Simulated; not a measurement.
Formation energy of the localised charge states of O interstitial in beta Ga2O3 (start: void with 2O nearest, no. 3; 120-site cell, 2×2×2 shifted sampling) against the Fermi level, Ga-rich (Δμ(O) = -3.04 eV; only phases computed here count, gases as isolated molecules at 0 K). Method: PBE, PAW (plane waves to 420 eV).

Charges with a result: +1, 0, −1, −2. Others weren't obtained, and one of them could lie lower, also by skipping a charge.

Details: 120-site cell; 2×2×2 shifted k-points; host gap 2.01 eV; charged states image-corrected; not converged in cell size; flagged in the runs: a host whose relaxation on this sampling wasn't shown to rest, a strain field that reaches the edge of the cell.

```tsv
E_F − E_VBM (eV)	q = +1	q = 0	q = −1	q = −2
0.00	4.90	5.26	7.38	9.25
0.25	5.15	5.26	7.13	8.75
0.50	5.40	5.26	6.88	8.25
0.75	5.65	5.26	6.63	7.75
1.00	5.90	5.26	6.38	7.24
1.26	6.15	5.26	6.13	6.74
1.51	6.41	5.26	5.87	6.24
1.76	6.66	5.26	5.62	5.74
2.01	6.91	5.26	5.37	5.23
```

Crossings of the lowest lines: (+1/0) at 0.36 eV, and (0/−2) just below the conduction band edge at 2.01 eV, where the two lines lie too close to settle whether the level is in the gap.
